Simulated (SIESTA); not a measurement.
SIESTA run on GeBr2 (P4_2/mnm, 12 atoms in the cell): self-consistent single point.

Method of the run: SIESTA with GGA PBEsol, numerical atomic orbitals DZP, PseudoDojo PBEsol standard norm-conserving potentials (rewritten from UPF to PSML).

The change in words: 1 x 2 x 1 supercell, mesh divided and rounded up; kgrid.MonkhorstPack: 3 3 5 → 3 2 5. Reference geometry:
```
GeBr2
1.0
    6.72251     0.00000     0.00000
    0.00000     6.72251     0.00000
    0.00000     0.00000     4.11543
Ge Br
2 4
Direct
  0.00000   0.00000   0.00000
  0.50000   0.50000   0.50000
  0.29761   0.29761   0.00000
  0.70239   0.70239   0.00000
  0.20239   0.79761   0.50000
  0.79761   0.20239   0.50000
```

Reference input (self-consistent single point, DFT, GGA PBEsol, numerical atomic orbitals DZP, PseudoDojo PBEsol standard norm-conserving potentials (rewritten from UPF to PSML)): XC.functional = GGA; XC.authors = PBEsol; potentials = PseudoDojo PBEsol standard; PAO.BasisSize = DZP; PAO.EnergyShift = 0.01 Ry; MeshCutoff = 350 Ry; kgrid.MonkhorstPack = 3 3 5; OccupationFunction = FD; ElectronicTemperature = 10 K; MaxSCFIterations = 150; SCF.Mixer.Method = Pulay; SCF.Mixer.Weight = 0.1. This run's input differs from it in these lines:

```diff
@@ -4,3 +4,3 @@
 
-NumberOfAtoms                6
+NumberOfAtoms                12
 NumberOfSpecies              2
@@ -13,3 +13,3 @@
     12.703706550    0.000000000    0.000000000
-     0.000000000   12.703706550    0.000000000
+     0.000000000   25.407413099    0.000000000
      0.000000000    0.000000000    7.777037475
@@ -19,7 +19,13 @@
      0.000000000    0.000000000    0.000000000  1
+     0.000000000    6.722512000    0.000000000  1
      3.361256000    3.361256000    2.057715500  1
+     3.361256000   10.083768000    2.057715500  1
      2.000686796    2.000686796    0.000000000  2
+     2.000686796    8.723198796    0.000000000  2
      4.721825204    4.721825204    0.000000000  2
+     4.721825204   11.444337204    0.000000000  2
      1.360569204    5.361942796    2.057715500  2
+     1.360569204   12.084454796    2.057715500  2
      5.361942796    1.360569204    2.057715500  2
+     5.361942796    8.083081204    2.057715500  2
 %endblock AtomicCoordinatesAndAtomicSpecies
@@ -33,3 +39,3 @@
     3   0   0  0.0
-    0   3   0  0.0
+    0   2   0  0.0
     0   0   5  0.0
```

Output, abridged:

```
        iscf     Eharris(eV)        E_KS(eV)     FreeEng(eV)     dDmax    Ef(eV) dHmax(eV)
   scf:    1   -13142.359682   -13126.861326   -13126.861326  0.501684 -2.627231  4.639534
   scf:    2   -13127.671099   -13127.278340   -13127.278340  0.010371 -3.033861  3.865165
   scf:    3   -13128.172292   -13128.010276   -13128.010276  0.058667 -3.996155  0.543268
   scf:    4   -13127.391877   -13127.854569   -13127.854569  0.030987 -4.670892  1.302383
   scf:    5   -13128.180580   -13128.090257   -13128.090257  0.011232 -4.306115  0.021944
   scf:    6   -13128.090592   -13128.090435   -13128.090435  0.000727 -4.321753  0.030882
   scf:    7   -13128.090489   -13128.090463   -13128.090463  0.000423 -4.314119  0.018390
   scf:    8   -13128.090558   -13128.090526   -13128.090526  0.000214 -4.307999  0.001363
   scf:    9   -13128.090523   -13128.090526   -13128.090526  0.000081 -4.306642  0.002594
   scf:   10   -13128.090527   -13128.090527   -13128.090527  0.000026 -4.307671  0.000024
SCF Convergence by DM+H criterion
max |DM_out - DM_in|         :     0.0000258072
max |H_out - H_in|      (eV) :     0.0000236930
SCF cycle converged after 10 iterations

Using DM_out to compute the final energy and forces

siesta: E_KS(eV) =           -13128.0905

siesta: E_KS - E_eggbox =    -13128.0905

siesta: Atomic forces (eV/Ang):
     1    0.000000   -0.000000   -0.000000
     2    0.000000   -0.000000   -0.000000
     3   -0.000000    0.000000    0.000000
     4   -0.000000    0.000000   -0.000000
     5    0.044739    0.045298   -0.000000
     6    0.044739    0.045298   -0.000000
     7   -0.044739   -0.045298   -0.000000
     8   -0.044739   -0.045298   -0.000000
     9   -0.044739    0.045298   -0.000000
    10   -0.044739    0.045298   -0.000000
    11    0.044739   -0.045298   -0.000000
   [... lines left out ...]
siesta: FreeEng =    -13128.090527
siesta: Cell volume =        371.970495 Ang**3
siesta:         -20.98985368        -21.32085098  kBar
   [... lines left out ...]
     1    -0.418896   14.418896  Ge
     2    -0.418896   14.418896  Ge
     3    -0.418896   14.418896  Ge
     4    -0.418896   14.418896  Ge
     5     0.209448    6.790552  Br
     6     0.209448    6.790552  Br
     7     0.209448    6.790552  Br
     8     0.209448    6.790552  Br
     9     0.209448    6.790552  Br
    10     0.209448    6.790552  Br
    11     0.209448    6.790552  Br
    12     0.209448    6.790552  Br
 Total    -0.000000
```

The run converged in 10 iterations. Against the reference run the free energy is nearly the same (within 1 meV/atom), the pressure stays at -2.10 GPa, the largest force stays at 0.064 eV/Å and the gap on the mesh goes from 1.608 to 1.428 eV. The crystal is the same, so this change in the gap comes from the different k-points sampled, not from the supercell itself.

The starting cell comes from a database of computed structures (which also holds hypothetical and non-ambient phases and stackings), without a prior relaxation at this level. Its lattice was rescaled by a random factor within 2.5 % of one. Values carry the incompleteness of an atom-centred basis. The Mulliken charges (Ge negative, Br positive) run against the electronegativities: they depend on how the basis divides the electrons and don't show the real direction of charge transfer.

Cost on one core of a shared machine: roughly 80 s.
